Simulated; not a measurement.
Rh, response to strain

The reference is Rh in the fcc (Cu type) structure (space group Fm-3m, No. 225; a = 3.832 Å; relaxed with 0.1 eV smearing). Axes: x, y, z lie along the cube axes.

Strains are applied to the cell and any free atomic positions relax.

Calculations: PBE, no spin-orbit coupling.

Notes on the quantities. energy relative to the base: free energy F.

```csv
uniaxial strain ε_zz (%),energy relative to the base (meV/atom)
0,0.0
0.5,0.4
1,1.7
1.5,?
2,6.8
2.5,10.5
3,15.0
```

### Question
Fit ΔE = Aε² + Bε³ (ε in %) to the rows shown and predict the withheld row.

### Answer
Least squares on the printed values gives A = 1.75 and B = -0.028 meV/atom (largest residual 0.0 meV/atom); this predicts 3.8 meV/atom, and the run gives 3.9 meV/atom, in agreement.

No phonon test of stability was made. The final runs are not spin-polarised. Rh lies near a magnetic instability that expansion can trigger; it was not tested.
